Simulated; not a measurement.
# ZrS2, response to strain

Base system: ZrS₂ in the CdI2 type structure (space group P-3m1, No. 164; a = 3.635 Å, c = 5.720 Å; layered, stacked along the Cartesian z axis). Axes: x lies along a and z along c of the hexagonal cell.

Strains are applied to the cell and any free atomic positions relax; under biaxial strain the out-of-plane vector relaxes too.

Computed with PBE-D3(BJ), no SOC.

Candidates:
(a) uniaxial strain ε_xx = −4.22 %
(b) biaxial strain +0.15 %, plane normal [001], relaxed out of plane
(c) biaxial strain +4.46 %, plane normal [001], relaxed out of plane
(d) isotropic strain −0.27 %
(e) uniaxial strain ε_zz = −1.30 %

For the base:

```
Property   Result
--------  -------
Band gap  0.66 eV
```

**Question.** Order them by band gap, lowest first.

**Answer.** (a) uniaxial strain ε_xx = −4.22 % (0.34 eV), (e) uniaxial strain ε_zz = −1.30 % (0.59 eV), (d) isotropic strain −0.27 % (0.62 eV), (b) biaxial strain +0.15 %, plane normal [001], relaxed out of plane (0.67 eV), (c) biaxial strain +4.46 %, plane normal [001], relaxed out of plane (0.89 eV)

Stability against distortions was not tested.
